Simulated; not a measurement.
# PBE against r2SCAN: Sr3BiN, biaxial strain −3.05 %, plane normal [111], relaxed out of plane

The reference is Sr$_{3}$BiN in the anti-perovskite structure (space group Pm-3m, No. 221; a = 5.250 Å; a cell from a computed database, its experimental status unchecked). Axes: x, y, z lie along the cube axes.

(Cell as relaxed with PBE.)

Levels (PAW, earlier PAW set): PBE (420 eV, no SOC); r2SCAN (500 eV, no SOC).

Each level relaxes its own structure.

```tsv
base	PBE	r2SCAN
volume per atom	28.95 Å³	28.51 Å³
lattice parameter a	5.250 Å	5.224 Å
band gap	0.29 eV	0.60 eV
```

Modification: biaxial strain −3.05 %, plane normal [111], relaxed out of plane (Cartesian); in-plane vectors clamped, the third vector and the atoms free.

```csv
quantity,PBE,r2SCAN
out-of-plane strain,+1.35 %,[?]
gap character,direct at Γ,[?]
band gap,0.18 eV,[?]
```

**Question.** Given the PBE results, estimate those of r2SCAN.

**Answer.** 
- out-of-plane strain, r2SCAN: +1.38 %
- gap character, r2SCAN: direct at Γ
- band gap, r2SCAN: 0.48 eV

PBE's out-of-plane strain lies 0.03 % below r2SCAN's; PBE's band gap lies 0.295 eV below r2SCAN's; the two agree on the gap character. Neither level is exact; r2SCAN is the comparison here, not a measurement.

With Bi present, leaving out spin-orbit coupling can change the band edges. No phonon test of stability was made. The zero or small gap of Sr3BiN can change with the level of theory. k-point labels follow each cell's own Brillouin zone.
